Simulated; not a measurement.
Start of a relaxation of Ga(P,As,Sb) alloy cell Ga16As7P3Sb6 (zinc blende start), prepared with a machine-learned potential:

```yaml
crystal:
  lattice:
    - [-5.86495, 5.87439, 5.86644]
    - [5.86598, -5.87166, 5.86473]
    - [5.86457, 5.87127, -5.86370]
  atoms:
    - { symbol: Ga, position: [0.98292, 0.22240, 0.73332] }
    - { symbol: Ga, position: [0.97923, 0.49108, 0.49367] }
    - { symbol: Ga, position: [0.01056, 0.75068, 0.26232] }
    - { symbol: Ga, position: [0.22654, 0.99941, 0.74261] }
    - { symbol: Ga, position: [0.98314, 0.00131, 0.98197] }
    - { symbol: Ga, position: [0.24495, 0.24874, 0.50781] }
    - { symbol: Ga, position: [0.25345, 0.51318, 0.26718] }
    - { symbol: Ga, position: [0.52051, 0.76452, 0.76150] }
    - { symbol: Ga, position: [0.26527, 0.76738, 0.01402] }
    - { symbol: Ga, position: [0.50150, 0.99933, 0.50306] }
    - { symbol: Ga, position: [0.51934, 0.26313, 0.27046] }
    - { symbol: Ga, position: [0.74223, 0.48796, 0.72971] }
    - { symbol: Ga, position: [0.50347, 0.50141, 0.98780] }
    - { symbol: Ga, position: [0.75783, 0.74607, 0.51618] }
    - { symbol: Ga, position: [0.75428, 0.00944, 0.23692] }
    - { symbol: Ga, position: [0.75760, 0.23698, 0.99505] }
    - { symbol: Sb, position: [0.24137, 0.49192, 0.99405] }
    - { symbol: Sb, position: [0.24957, 0.74893, 0.74352] }
    - { symbol: As, position: [0.25635, 0.00528, 0.50619] }
    - { symbol: Sb, position: [0.50215, 0.24497, 0.99910] }
    - { symbol: Sb, position: [0.24790, 0.24895, 0.25129] }
    - { symbol: As, position: [0.50180, 0.50181, 0.74263] }
    - { symbol: As, position: [0.51135, 0.75757, 0.50921] }
    - { symbol: P, position: [0.75223, 0.00165, 0.99580] }
    - { symbol: As, position: [0.51322, 0.00822, 0.26163] }
    - { symbol: As, position: [0.74692, 0.24400, 0.74446] }
    - { symbol: P, position: [0.75141, 0.50114, 0.50354] }
    - { symbol: Sb, position: [0.99324, 0.74907, 0.99513] }
    - { symbol: Sb, position: [0.75379, 0.75791, 0.25892] }
    - { symbol: P, position: [0.98809, 0.99298, 0.74356] }
    - { symbol: As, position: [0.99374, 0.24880, 0.49683] }
    - { symbol: As, position: [0.99407, 0.49378, 0.25054] }
```

Level of theory: PBE (plane waves to 420 eV, PAW). Spin–orbit coupling is left out. Its k-point mesh 3×3×3, Fermi–Dirac width 0.01 eV.

Held fixed: nothing of the cell; free forces relaxed under 0.03 eV/Å.

Question: What does it relax into, and how much energy is released?

Answer: The energy falls by 0.138 eV, and the end has space group P1.

```yaml
crystal:
  lattice:
    - [-5.87266, 5.88135, 5.87784]
    - [5.87015, -5.87596, 5.86995]
    - [5.87938, 5.88268, -5.87245]
  atoms:
    - { symbol: Ga, position: [0.98198, 0.22895, 0.73272] }
    - { symbol: Ga, position: [0.98319, 0.48798, 0.49320] }
    - { symbol: Ga, position: [0.01100, 0.74985, 0.26217] }
    - { symbol: Ga, position: [0.22799, 0.99860, 0.74002] }
    - { symbol: Ga, position: [0.98375, 0.00145, 0.98230] }
    - { symbol: Ga, position: [0.24503, 0.24849, 0.50808] }
    - { symbol: Ga, position: [0.25484, 0.51442, 0.26871] }
    - { symbol: Ga, position: [0.51726, 0.75935, 0.75646] }
    - { symbol: Ga, position: [0.26521, 0.76870, 0.01384] }
    - { symbol: Ga, position: [0.50297, 0.00067, 0.50500] }
    - { symbol: Ga, position: [0.51750, 0.25996, 0.26876] }
    - { symbol: Ga, position: [0.74182, 0.48511, 0.73319] }
    - { symbol: Ga, position: [0.50386, 0.50142, 0.98757] }
    - { symbol: Ga, position: [0.75145, 0.74549, 0.51280] }
    - { symbol: Ga, position: [0.75425, 0.01105, 0.24182] }
    - { symbol: Ga, position: [0.75992, 0.24282, 0.99489] }
    - { symbol: Sb, position: [0.24532, 0.49657, 0.99744] }
    - { symbol: Sb, position: [0.24936, 0.74932, 0.74542] }
    - { symbol: As, position: [0.25222, 0.00184, 0.50439] }
    - { symbol: Sb, position: [0.50182, 0.24632, 0.99848] }
    - { symbol: Sb, position: [0.24840, 0.24907, 0.25134] }
    - { symbol: As, position: [0.50183, 0.49966, 0.74222] }
    - { symbol: As, position: [0.50751, 0.75614, 0.50860] }
    - { symbol: P, position: [0.75209, 0.00255, 0.99627] }
    - { symbol: As, position: [0.51230, 0.00969, 0.26104] }
    - { symbol: As, position: [0.74772, 0.24407, 0.74526] }
    - { symbol: P, position: [0.75120, 0.49966, 0.50356] }
    - { symbol: Sb, position: [0.99570, 0.74975, 0.99702] }
    - { symbol: Sb, position: [0.75330, 0.75499, 0.25570] }
    - { symbol: P, position: [0.98729, 0.99417, 0.74226] }
    - { symbol: As, position: [0.99403, 0.24654, 0.49684] }
    - { symbol: As, position: [0.99791, 0.49534, 0.25261] }
```
